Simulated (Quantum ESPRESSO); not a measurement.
## Quantum ESPRESSO run on Ca (Fm-3m, 1 atom in the cell): self-consistent single point

Method of the run: PBE, SSSP 1.1.2 precision (PBE) pseudopotentials (plane waves; Quantum ESPRESSO 7.5).

Input as run:

```fortran
&control
   calculation = 'scf'
   prefix = 'pwscf'
   outdir = './work'
   pseudo_dir = './'
   verbosity = 'high'
   tprnfor = .true.
   tstress = .true.
/
&system
   ibrav = 2
   A = 5.4591500000
   nat = 1
   ntyp = 1
   ecutwfc = 50
   ecutrho = 400
   occupations = 'smearing'
   smearing = 'marzari-vanderbilt'
   degauss = 0.0073499
/
&electrons
   conv_thr = 1.0d-9
   mixing_beta = 0.4
/
ATOMIC_SPECIES
Ca    40.0780  Ca_pbe_v1.uspp.F.UPF
ATOMIC_POSITIONS crystal
Ca    0.0000000000    0.0000000000    0.0000000000
K_POINTS automatic
7 7 7  0 0 0
```

The program printed (abridged):

```
     G-vector sticks info
     --------------------
     sticks:   dense  smooth     PW     G-vecs:    dense   smooth      PW
     Sum        1483     745    223                37117    13323    2229

     bravais-lattice index     =            2
     lattice parameter (alat)  =      10.3163  a.u.
     unit-cell volume          =     274.4806 (a.u.)^3
     number of atoms/cell      =            1
     number of atomic types    =            1
     number of electrons       =        10.00
     number of Kohn-Sham states=            9
     kinetic-energy cutoff     =      50.0000  Ry
     charge density cutoff     =     400.0000  Ry
     scf convergence threshold =      1.0E-09
     mixing beta               =       0.4000
     number of iterations used =            8  plain     mixing
     Exchange-correlation= SLA  PW   PBE  PBE
                           (   1   4   3   4   0   0   0)

     crystal axes: (cart. coord. in units of alat)
               a(1) = (  -0.500000   0.000000   0.500000 )
               a(2) = (   0.000000   0.500000   0.500000 )
               a(3) = (  -0.500000   0.500000   0.000000 )

     reciprocal axes: (cart. coord. in units 2 pi/alat)
               b(1) = ( -1.000000 -1.000000  1.000000 )
               b(2) = (  1.000000  1.000000  1.000000 )
               b(3) = ( -1.000000  1.000000 -1.000000 )

     ./Ca_pbe_v1.uspp.F.UPF
     Pseudo is Ultrasoft + core correction, Zval = 10.0
     Using radial grid of  845 points,  6 beta functions with:
     Q(r) pseudized with  8 coefficients,  rinner =    1.500   1.500   1.500
                                                       1.500   1.500

     atomic species   valence    mass     pseudopotential
     Ca               10.00    40.07800     Ca( 1.00)

     48 Sym. Ops., with inversion, found

     point group O_h (m-3m)
     there are 10 classes
   Cartesian axes

     site n.     atom                  positions (alat units)
         1        Ca     tau(   1) = (   0.0000000   0.0000000   0.0000000  )

   Crystallographic axes

     site n.     atom                  positions (cryst. coord.)
         1        Ca     tau(   1) = (  0.0000000  0.0000000  0.0000000  )

     number of k points=    20  Marzari-Vanderbilt smearing, width (Ry)=  0.0073
                       cart. coord. in units 2pi/alat
        k(    1) = (   0.0000000   0.0000000   0.0000000), wk =   0.0058309
        k(    2) = (  -0.1428571   0.1428571  -0.1428571), wk =   0.0466472
        k(    3) = (  -0.2857143   0.2857143  -0.2857143), wk =   0.0466472
   [... 17 lines left out ...]

     Dense  grid:    37117 G-vectors     FFT dimensions: (  48,  48,  48)

     Smooth grid:    13323 G-vectors     FFT dimensions: (  36,  36,  36)

     Initial potential from superposition of free atoms

     starting charge       9.9945, renormalised to      10.0000

     Self-consistent Calculation

     iteration #  1     ecut=    50.00 Ry     beta= 0.40
     Davidson diagonalization with overlap

---- Real-time Memory Report at c_bands before calling an iterative solver
           162 MiB given to the printing process from OS
            30 MiB allocation reported by mallinfo(arena+hblkhd)
------------------
     ethr =  1.00E-02,  avg # of iterations =  2.6

     Threshold (ethr) on eigenvalues was too large:
     Diagonalizing with lowered threshold

     Davidson diagonalization with overlap

---- Real-time Memory Report at c_bands before calling an iterative solver
           169 MiB given to the printing process from OS
            39 MiB allocation reported by mallinfo(arena+hblkhd)
------------------
     ethr =  2.28E-05,  avg # of iterations =  4.6

     total energy              =     -74.92492648 Ry
     estimated scf accuracy    <       0.00163074 Ry

     iteration #  2     ecut=    50.00 Ry     beta= 0.40
     Davidson diagonalization with overlap

---- Real-time Memory Report at c_bands before calling an iterative solver
           175 MiB given to the printing process from OS
            46 MiB allocation reported by mallinfo(arena+hblkhd)
------------------
     ethr =  1.63E-05,  avg # of iterations =  1.1

     total energy              =     -74.92512563 Ry
     estimated scf accuracy    <       0.00051415 Ry

     iteration #  3     ecut=    50.00 Ry     beta= 0.40
     Davidson diagonalization with overlap

---- Real-time Memory Report at c_bands before calling an iterative solver
           176 MiB given to the printing process from OS
            47 MiB allocation reported by mallinfo(arena+hblkhd)
------------------
     ethr =  5.14E-06,  avg # of iterations =  2.2

     total energy              =     -74.92515941 Ry
     estimated scf accuracy    <       0.00003133 Ry

   [... 2 blocks of this kind left out ...]

     iteration #  6     ecut=    50.00 Ry     beta= 0.40
     Davidson diagonalization with overlap

---- Real-time Memory Report at c_bands before calling an iterative solver
           178 MiB given to the printing process from OS
            48 MiB allocation reported by mallinfo(arena+hblkhd)
------------------
     ethr =  3.31E-10,  avg # of iterations =  2.1

     total energy              =     -74.92516310 Ry
     estimated scf accuracy    <          1.5E-09 Ry

     iteration #  7     ecut=    50.00 Ry     beta= 0.40
     Davidson diagonalization with overlap

---- Real-time Memory Report at c_bands before calling an iterative solver
           178 MiB given to the printing process from OS
            48 MiB allocation reported by mallinfo(arena+hblkhd)
------------------
     ethr =  1.48E-11,  avg # of iterations =  2.2

     End of self-consistent calculation

          k = 0.0000 0.0000 0.0000 (  1639 PWs)   bands (ev):

   -36.7002 -17.6081 -17.6081 -17.6081   1.1820   7.6450   7.6450   7.6450
     8.7574

     occupation numbers
     1.0000   1.0000   1.0000   1.0000   1.0000   0.0000   0.0000   0.0000
     0.0000

          k =-0.1429 0.1429-0.1429 (  1627 PWs)   bands (ev):

   -36.6972 -17.6381 -17.6122 -17.6122   1.5371   7.2814   7.7595   7.7595
     8.6700

     occupation numbers
     1.0000   1.0000   1.0000   1.0000   1.0000   0.0000   0.0000   0.0000
     0.0000

   [... 18 blocks of this kind left out ...]

     the Fermi energy is     5.2910 ev

!    total energy              =     -74.92516310 Ry
     estimated scf accuracy    <          2.5E-10 Ry
     smearing contrib. (-TS)   =      -0.00000776 Ry
     internal energy E=F+TS    =     -74.92515534 Ry

     The total energy is F=E-TS. E is the sum of the following terms:
     one-electron contribution =     -38.31079464 Ry
     hartree contribution      =      19.62291762 Ry
     xc contribution           =     -11.79437924 Ry
     ewald contribution        =     -44.44289907 Ry

     convergence has been achieved in   7 iterations

     Forces acting on atoms (cartesian axes, Ry/au):

     atom    1 type  1   force =     0.00000000    0.00000000    0.00000000

     Total force =     0.000000     Total SCF correction =     0.000000

          total   stress  (Ry/bohr**3)                   (kbar)     P=        7.48
   0.00005085  -0.00000000  -0.00000000            7.48       -0.00       -0.00
  -0.00000000   0.00005085   0.00000000           -0.00        7.48        0.00
  -0.00000000   0.00000000   0.00005085           -0.00        0.00        7.48

   JOB DONE.
```

The run converged in 7 iterations.

The starting cell comes from a database of computed structures (which also holds hypothetical and non-ambient phases and stackings), without a prior relaxation at this level. Its lattice was rescaled by a random factor within 2.5 % of one.
